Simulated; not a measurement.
Hypothetical fluorite HfGe2 under a change: pressure 4.2 GPa

Start from HfGe2 in the fluorite structure (space group Fm-3m, No. 225; a = 6.357 Å; a hypothetical phase, not in the database extracts checked).

Now apply this change: cell and atoms relaxed at a pressure of 4.2 GPa.

Computed with an electronic-structure code, PBEsol, PAW, cutoff 420 eV, no spin-orbit coupling, earlier PAW set. Γ-centred 13×13×13 mesh, Fermi–Dirac width 0.05 eV.

```tsv
quantity	base	changed	shift
density	8.37 g/cm³	8.76 g/cm³	+0.383 g/cm³
lattice parameter a	6.357 Å	6.263 Å	-0.094 Å
shortest interatomic distance	2.753 Å	2.712 Å	-0.041 Å
enthalpy H = E + PV relative to the base's energy	–	+0.55 eV/atom	–
band gap	zero	zero	–
```

Load acts through the strain it causes; cell and atoms are relaxed under it. Stability against distortions was not tested. The final runs are not spin-polarised.
